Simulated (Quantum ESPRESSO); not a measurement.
## A self-consistent single point of Mg₁₄GaCo (Amm2, 16 atoms in the cell) with Quantum ESPRESSO

Level of theory: PBEsol, SSSP 1.1.2 efficiency (PBE) pseudopotentials (plane waves; Quantum ESPRESSO).

This input was run:

```fortran
&CONTROL
   calculation = 'scf'
   prefix = 'Mg14GaCo'
   outdir = './tmp'
   pseudo_dir = './'
   tprnfor = .true.
   tstress = .true.
/
&SYSTEM
   ibrav = 0
   nat = 16
   ntyp = 3
   ecutwfc = 70
   ecutrho = 560
   occupations = 'smearing'
   smearing = 'methfessel-paxton'
   degauss = 0.0147
   input_dft = 'pbesol'
/
&ELECTRONS
   conv_thr = 1.0d-10
   mixing_beta = 0.4
/
ATOMIC_SPECIES
Mg    24.3050  Mg.pbe-n-kjpaw_psl.0.3.0.UPF
Ga    69.7230  Ga.pbe-dn-kjpaw_psl.1.0.0.UPF
Co    58.9332  Co_pbe_v1.2.uspp.F.UPF
CELL_PARAMETERS {angstrom}
   9.9258300000     0.0000000000     0.0000000000
   0.0000000000     3.1377750000     5.3915250000
   0.0000000000    -3.1377750000     5.3915250000
ATOMIC_POSITIONS {crystal}
Mg    0.0000000000    0.1648400000    0.1648400000
Mg    0.0000000000    0.6640500000    0.6640500000
Mg    0.5000000000    0.1522700000    0.6495500000
Mg    0.5000000000    0.6495500000    0.1522700000
Mg    0.0000000000    0.1705900000    0.6662300000
Mg    0.0000000000    0.6662300000    0.1705900000
Mg    0.2763000000    0.3322600000    0.8468800000
Mg    0.7237000000    0.8468800000    0.3322600000
Mg    0.7237000000    0.3322600000    0.8468800000
Mg    0.2763000000    0.8468800000    0.3322600000
Mg    0.2574200000    0.3297000000    0.3297000000
Mg    0.7425800000    0.3297000000    0.3297000000
Mg    0.2479400000    0.8338900000    0.8338900000
Mg    0.7520600000    0.8338900000    0.8338900000
Ga    0.5000000000    0.6704500000    0.6704500000
Co    0.5000000000    0.1765300000    0.1765300000
K_POINTS {automatic}
2 4 4  0 0 0
```

Output (repeated stretches shortened):

```
     file Mg.pbe-n-kjpaw_psl.0.3.0.UPF: wavefunction(s)  3S renormalized
     file Ga.pbe-dn-kjpaw_psl.1.0.0.UPF: wavefunction(s)  4S renormalized

     Message from routine setup:
     using ibrav=0 with symmetry is DISCOURAGED, use correct ibrav instead
     G-vector sticks info
     --------------------
     sticks:   dense  smooth     PW     G-vecs:    dense   smooth      PW
     Sum        9865    4917   1365               507333   179267   26117

     bravais-lattice index     =            0
     lattice parameter (alat)  =      18.7571  a.u.
     unit-cell volume          =    2266.3493 (a.u.)^3
     number of atoms/cell      =           16
     number of atomic types    =            3
     number of electrons       =        58.00
     number of Kohn-Sham states=           35
     kinetic-energy cutoff     =      70.0000  Ry
     charge density cutoff     =     560.0000  Ry
     scf convergence threshold =      1.0E-10
     mixing beta               =       0.4000
     number of iterations used =            8  plain     mixing
     Exchange-correlation= PBESOL
                           (   1   4  10   8   0   0   0)

     crystal axes: (cart. coord. in units of alat)
               a(1) = (   1.000000   0.000000   0.000000 )
               a(2) = (   0.000000   0.316122   0.543181 )
               a(3) = (   0.000000  -0.316122   0.543181 )

     reciprocal axes: (cart. coord. in units 2 pi/alat)
               b(1) = (  1.000000  0.000000 -0.000000 )
               b(2) = ( -0.000000  1.581667  0.920503 )
               b(3) = (  0.000000 -1.581667  0.920503 )

     ./Mg.pbe-n-kjpaw_psl.0.3.0.UPF
     Pseudo is Projector augmented-wave + core cor, Zval =  2.0
     Shape of augmentation charge: PSQ
     Using radial grid of 1129 points,  4 beta functions with:
     Q(r) pseudized with 0 coefficients

     ./Ga.pbe-dn-kjpaw_psl.1.0.0.UPF
     Pseudo is Projector augmented-wave + core cor, Zval = 13.0
   [... lines left out ...]
        k(    2) = (   0.0000000  -0.3954167   0.2301258), wk =   0.2500000
        k(    3) = (   0.0000000   0.7908335  -0.4602515), wk =   0.1250000
        k(    4) = (   0.0000000   0.0000000   0.4602515), wk =   0.1250000
        k(    5) = (   0.0000000   1.1862502  -0.2301258), wk =   0.2500000
        k(    6) = (   0.0000000   0.7908335   0.0000000), wk =   0.1250000
        k(    7) = (   0.0000000   0.0000000  -0.9205030), wk =   0.0625000
        k(    8) = (  -0.5000000   0.0000000   0.0000000), wk =   0.0625000
        k(    9) = (  -0.5000000  -0.3954167   0.2301258), wk =   0.2500000
        k(   10) = (  -0.5000000   0.7908335  -0.4602515), wk =   0.1250000
        k(   11) = (  -0.5000000   0.0000000   0.4602515), wk =   0.1250000
        k(   12) = (  -0.5000000   1.1862502  -0.2301258), wk =   0.2500000
        k(   13) = (  -0.5000000   0.7908335   0.0000000), wk =   0.1250000
        k(   14) = (  -0.5000000   0.0000000  -0.9205030), wk =   0.0625000

     Dense  grid:   507333 G-vectors     FFT dimensions: ( 144,  90,  90)

     Smooth grid:   179267 G-vectors     FFT dimensions: ( 100,  64,  64)

     Initial potential from superposition of free atoms

     starting charge      56.9841, renormalised to      58.0000
     Self-consistent Calculation

     iteration #  1     ecut=    70.00 Ry     beta= 0.40
     Davidson diagonalization with overlap
     ethr =  1.00E-02,  avg # of iterations =  2.4

     total energy              =   -1029.67337514 Ry
     estimated scf accuracy    <       4.18616722 Ry

     iteration #  2     ecut=    70.00 Ry     beta= 0.40
     Davidson diagonalization with overlap
     ethr =  7.22E-03,  avg # of iterations =  6.1

     total energy              =   -1028.71623652 Ry
     estimated scf accuracy    <      82.61422468 Ry

     iteration #  3     ecut=    70.00 Ry     beta= 0.40
     Davidson diagonalization with overlap
     ethr =  7.22E-03,  avg # of iterations =  7.6

     total energy              =   -1031.34874097 Ry
     estimated scf accuracy    <       0.59941020 Ry

   [... 23 blocks of this kind left out ...]

     iteration # 27     ecut=    70.00 Ry     beta= 0.40
     Davidson diagonalization with overlap
     ethr =  2.05E-12,  avg # of iterations =  6.4

     total energy              =   -1031.64270691 Ry
     estimated scf accuracy    <          4.3E-10 Ry

     iteration # 28     ecut=    70.00 Ry     beta= 0.40
     Davidson diagonalization with overlap
     ethr =  7.44E-13,  avg # of iterations =  5.4
     End of self-consistent calculation

          k = 0.0000 0.0000 0.0000 ( 22405 PWs)   bands (ev):

   -89.3746 -52.7068 -52.7001 -52.6986 -10.1231 -10.1194 -10.0999 -10.0964
   -10.0775  -3.2318  -1.6078  -1.1500   0.8778   2.0021   2.0745   2.2668
     2.3284   2.4801   2.7317   3.1455   3.1684   3.2644   3.2759   3.3512
     3.4170   3.4494   3.5992   3.6159   3.6641   3.7705   4.1805   4.2677
     4.2937   4.8348   4.8943

          k = 0.0000-0.3954 0.2301 ( 22420 PWs)   bands (ev):

   -89.3746 -52.7068 -52.7001 -52.6986 -10.1230 -10.1195 -10.0999 -10.0962
   -10.0769  -2.9731  -1.3772  -0.8389  -0.0899   0.9416   1.2675   1.5762
     1.6565   2.4909   2.5685   2.6321   2.9384   3.1297   3.2138   3.3530
     3.7231   3.8336   3.9098   3.9921   4.2778   4.4871   5.0047   5.3702
     5.3796   5.5668   5.5895

   [... 12 blocks of this kind left out ...]

     the Fermi energy is     4.4253 ev

!    total energy              =   -1031.64270691 Ry
     estimated scf accuracy    <          6.4E-11 Ry
     smearing contrib. (-TS)   =      -0.00008231 Ry
     internal energy E=F+TS    =   -1031.64262460 Ry

     The total energy is F=E-TS. E is the sum of the following terms:
     one-electron contribution =    -583.10182167 Ry
     hartree contribution      =     317.04703247 Ry
     xc contribution           =     -92.23656185 Ry
     ewald contribution        =    -138.57033747 Ry
     one-center paw contrib.   =    -534.78093608 Ry

     convergence has been achieved in  28 iterations

     Forces acting on atoms (cartesian axes, Ry/au):

     atom    1 type  1   force =     0.00000000    0.00000000    0.00002057
     atom    2 type  1   force =     0.00000000    0.00000000   -0.00034304
     atom    3 type  1   force =     0.00000000    0.00068169   -0.00226941
     atom    4 type  1   force =     0.00000000   -0.00068169   -0.00226941
     atom    5 type  1   force =     0.00000000    0.00008078    0.00069487
     atom    6 type  1   force =     0.00000000   -0.00008078    0.00069487
     atom    7 type  1   force =     0.00238786   -0.00000148    0.00051220
     atom    8 type  1   force =    -0.00238786    0.00000148    0.00051220
     atom    9 type  1   force =    -0.00238786   -0.00000148    0.00051220
     atom   10 type  1   force =     0.00238786    0.00000148    0.00051220
     atom   11 type  1   force =     0.00086032   -0.00000000    0.00033893
     atom   12 type  1   force =    -0.00086032    0.00000000    0.00033893
     atom   13 type  1   force =     0.00077395    0.00000000   -0.00010241
     atom   14 type  1   force =    -0.00077395    0.00000000   -0.00010241
     atom   15 type  2   force =     0.00000000    0.00000000   -0.00003425
     atom   16 type  3   force =     0.00000000    0.00000000    0.00098395

     Total force =     0.006331     Total SCF correction =     0.000001

          total   stress  (Ry/bohr**3)                   (kbar)     P=      -10.57
  -0.00009204   0.00000000   0.00000000          -13.54        0.00        0.00
   0.00000000  -0.00005456   0.00000000            0.00       -8.03        0.00
   0.00000000   0.00000000  -0.00006896            0.00        0.00      -10.14

   JOB DONE.
```

The run converged in 28 iterations.

The starting cell comes from a database of computed structures (which also holds hypothetical and non-ambient phases and stackings), without a prior relaxation at this level. Spin polarisation is off.

Cost on one core of a shared machine: roughly 20 min.
